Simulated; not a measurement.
## Co_Si (4H silicon carbide host)

Calculation: PBE, PAW (plane waves to 420 eV). Cell: 96 sites, 3×2×1; final energies on a 2×2×2 shifted mesh. Site at the start: the Si(h) site. Charged cells carry a point-charge image correction with potential alignment at far atoms. Dielectric constants: PBE linear response of the host. Host gap at this level: 2.23 eV. Finite-size and sampling errors can reach tenths of an eV here. The semilocal functional narrows the gap, so deep levels can fall outside it. Spin–orbit coupling is left out, and no Hubbard U is applied to the open shells. Each state is the lowest found from its start.

Formation energies E_f are given with the Fermi level at the valence-band maximum. Chemical conditions: C-rich (Δμ(Si) = -0.41 eV, Δμ(Co) = -0.80 eV, bounded by CoSi (P2_13); only phases computed here count, gases as isolated molecules at 0 K); Si-rich (Δμ(Si) = 0.00 eV, Δμ(Co) = -1.40 eV, bounded by fluorite-type CoSi2; only phases computed here count, gases as isolated molecules at 0 K). Reference phases: Co: hcp Co, ferromagnetic, Si: silicon.

```tsv
charge	moment (μB)	largest move off a lattice site (Å)	image correction with alignment (eV)	E_f, C-rich (eV)	E_f, Si-rich (eV)	above the lowest spin state (eV)
+1	0.0	0.03	0.20	3.45	4.46	0.00
+1	not spin-polarised	0.03	0.20	3.45	4.46	0.00
0	1.0	0.06	0.00	4.26	5.26	0.00
0	1.0	0.06	0.00	4.26	5.26	0.00
−1	2.0	0.08	0.14	5.54	6.55	0.00
−1†	not spin-polarised	0.08	0.14	–	–	0.46
−2	3.0	0.11	0.61	7.30	8.31	0.00
−2	3.0	0.11	0.61	7.30	8.31	0.00
```

† A higher spin state that isn't settled.

Starting moments that weren't kept: charge +1 began with 4 μB and ended with 0.0; charge 0 began with 5 μB and ended with 1.0; charge −1 began with 4 μB and ended with 2.0; charge −2 began with 1 μB and ended with 3.0.

No other site or start that was run ended lower by more than 0.1 eV.

Transition levels above the valence-band maximum: ε(+1/0) = 0.80 eV; ε(0/−1) = 1.28 eV; ε(−1/−2) = 1.77 eV. On the lower envelope of the bound states, inside the gap: (+1/0) at 0.80 eV; (0/−1) at 1.28 eV; (−1/−2) at 1.77 eV.

Flagged in the runs: a host whose relaxation on this sampling wasn't shown to rest.
